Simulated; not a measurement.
Take K$_{2}$S in the anti-fluorite structure (space group Fm-3m, No. 225) as the base.

```
CELL_PARAMETERS angstrom
      0.00000     3.73098     3.73098
      3.73098     0.00000     3.73098
      3.73098     3.73098     0.00000
ATOMIC_POSITIONS crystal
  K  0.25000 0.25000 0.25000
  K  0.75000 0.75000 0.75000
  S  0.00000 0.00000 0.00000
```

Cartesian axes are those of the cell as printed.

Method: plane-wave PAW DFT at the PBE level (unnamed code 420 eV), without spin-orbit coupling.

For the base:

| Property | Value |
|---|---|
| Valley order | Γ 2.32 eV; X along ⟨100⟩ 3.50 eV |
| Pressure | 0.01 GPa |

One thing is altered: biaxial strain −1.00 %, plane normal [001], relaxed out of plane (Cartesian); in-plane vectors clamped, the third vector and the atoms free.

Q: What does the calculation give for the valley order, ratio −ε⊥/ε∥ and pressure after the change?

A: The valley order (the lowest conduction-band minima on the path, energy above the VBM, named in the base's zone) goes from Γ 2.32 eV; X along ⟨100⟩ 3.50 eV to Γ 2.34 eV; X along [001] 3.47 eV; X along [100] 3.51 eV; the ratio −ε⊥/ε∥ is 0.64; the pressure (mean of the normal stresses, compression positive) grows by 0.257 GPa to 0.26 GPa.

The levels and masses belong to the bands next to the band gap. Whether these cells are dynamically stable was not tested.
